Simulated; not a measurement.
Consider the following.

End structure of the (211) surface of diamond in its 1x1 cell, relaxed from an ideal cut (the real face may reconstruct), outermost plane spacing 0.73 Å in the ideal cut, from a spin-polarised start:

```
CELL_PARAMETERS angstrom
      2.52547     0.00000     0.00000
      0.00000     6.18611     0.00000
      0.00000     0.00000    27.00000
ATOMIC_POSITIONS crystal
  C  0.50000 0.35517 0.30127
  C  0.50000 0.57265 0.30318
  C  0.00000 0.67811 0.32028
  C  0.00000 0.91392 0.32730
  C  0.50000 0.00102 0.34951
  C  0.50000 0.24765 0.35052
  C  0.00000 0.33283 0.37826
  C  0.00000 0.58122 0.37913
  C  0.50000 0.66692 0.40514
  C  0.50000 0.91678 0.40563
  C  0.00000 0.99998 0.43232
  C  0.00000 0.24997 0.43249
  C  0.50000 0.33332 0.45945
  C  0.50000 0.58306 0.45957
  C  0.00000 0.66672 0.48646
  C  0.00000 0.91669 0.48652
  C  0.50000 0.99998 0.51348
  C  0.50000 0.24994 0.51354
  C  0.00000 0.33361 0.54043
  C  0.00000 0.58335 0.54055
  C  0.50000 0.66670 0.56751
  C  0.50000 0.91669 0.56768
  C  0.00000 0.99989 0.59437
  C  0.00000 0.24975 0.59486
  C  0.50000 0.33545 0.62087
  C  0.50000 0.58383 0.62174
  C  0.00000 0.66902 0.64948
  C  0.00000 0.91564 0.65049
  C  0.50000 0.00275 0.67270
  C  0.50000 0.23856 0.67972
  C  0.00000 0.34402 0.69682
  C  0.00000 0.56149 0.69873
```

Model: 32-atom slab, 10.9 Å thick at the start, 10x4x1 mesh, Fermi-Dirac 0.025 eV, dipole correction, all atoms relaxed; held to the start's symmetry, so lower structures may exist; spin-polarised from one start with parallel moments (other orders not tried), ending with about 2.0 μB a cell; orders that need a larger cell were not tried, no spin-orbit, no U.

### Question
What is the computed ionisation potential (bulk valence edge below the top vacuum level) (unnamed code with PBE)?

### Answer
6.56 eV

### Question
Give the highest filled level below the top vacuum level at the level PBE.

### Answer
5.41 eV

### Question
What surface energy (mean of both faces) does PBE give?

### Answer
5.77 J/m²

### Question
Predict the gap of the slab on its k-mesh from PBE.

### Answer
0.29 eV
